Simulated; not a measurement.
Take Yb in the fcc (Cu type) structure (space group Fm-3m, No. 225; a = 5.198 Å) as the base.

Computed with r2SCAN (PAW, spin-orbit coupling left out), earlier PAW set.

Base values:

| Quantity | Value |
|---|---|
| Shortest interatomic distance | 3.676 Å |
| Band gap | zero |

One thing is altered: the non-magnetic state is imposed and the cell is relaxed again.

**Question.** Predict the new energy relative to the base, shortest interatomic distance and band gap.

**Answer.** The energy stays essentially unchanged (to 0.01 eV), since the base had itself ended non-magnetic and both are the same state; the shortest interatomic distance remains 3.676 Å; the band gap stays zero.

The state of the 4f shell was not checked for lower solutions. Stability against distortions was not tested. Starting moments died away, wholly or in part, for the base; another magnetic solution may exist. All final runs are without spin polarisation. Gaps under 0.05 eV, about the width of the smearing, are given as zero.
